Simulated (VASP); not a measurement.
# Band gap of diamond and zinc-blende semiconductors: r2SCAN against PBE

VASP (plane waves, PAW); cells keep the symmetry of their structure type. No spin-orbit coupling. PBE gaps are read over mesh and path in cells relaxed at that level, r2SCAN gaps over mesh and path in cells relaxed at that level. The two cells differ, so the slope holds a volume effect too.

Here x stands for PBE gap and y for r2SCAN gap.

| solid | PBE gap (eV) | r2SCAN gap (eV) | cut-off (eV) |
|---|---|---|---|
| InP | 0.44 | 1.04 | 520 |
| ZnSe | 1.14 | 1.86 | 520 |
| GaP | 1.58 | 1.86 | 520 |
| ZnS | 2.01 | 2.72 | 520 |
| BeTe | 2.02 | 2.38 | 520 |
| C | 4.12 | ? | 520 |

Task: Fit y against x with a straight line, and predict the withheld value at x = 4.12.

Result: With u = x - 1.4, the rows have u = -0.9600, -0.2600, 0.1800, 0.6100, 0.6200. Means: u 0.038000, y 1.972. About the means, the sum of products is 1.6129 and the sum of squares of u is 1.7709; the slope is their ratio. Least squares gives y = 1.937 + 0.9108·u. Residuals (row less fit): -0.023, 0.160, -0.241, 0.227, -0.122; standard error 0.224 (degrees of freedom: 3). The slope is 0.911 with a standard error of 0.17. At the withheld row, u = 2.7200, so y = 1.937 + 0.9108 × 2.7200 = 4.414 eV. The calculation gives 4.33 eV, 0.084 eV below the prediction (2.6 % of the range of y in the table). The row lies outside the fitted rows, so this is an extrapolation. From the scatter of the fitted rows alone, a prediction at this place has a standard error of 0.514 eV, so the miss is 0.2 times that.

Spin-orbit coupling is left out, which can shift this property for InP, ZnSe, BeTe. Left out of the series because the gap is closed or under 0.1 eV at PBE or r2SCAN: HgTe, Ge, GaSb. The rows are a random draw from the solids of this series computed here; series whose standard error about the line passes 12 to 30 % of the range of y, or with no trend, aren't shown in this form.
